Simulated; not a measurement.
# NbN, element substitutions

The parent structure is NbN in the rock salt structure (space group Fm-3m, No. 225; a = 4.421 Å).

Each row replaces one element on all its sites; cell and atoms are relaxed.

Levels (PAW): PBE (420 eV, no spin-orbit coupling); r2SCAN (500 eV, without spin-orbit coupling).

The base cell above is that of PBE; each level relaxes its own structures.

| case | shortest interatomic distance, PBE | shortest interatomic distance, r2SCAN |
|---|---|---|
| Nb → V | 2.058 Å | 2.051 Å |
| Nb → Zr | 2.297 Å | 2.293 Å |
| N → C | 2.243 Å | 2.241 Å |

The two levels differ by at most about 0.007 Å. They put the cases in the same order.

Other magnetic orders, which the real material may have, were not ruled out. No phonon test of stability was made. Starting moments died away, wholly or in part, for Nb → V; another magnetic solution may exist. Spin-polarised in the final run: r2SCAN VN; the other runs are not. An odd electron count without spin: ZrN and NbC.
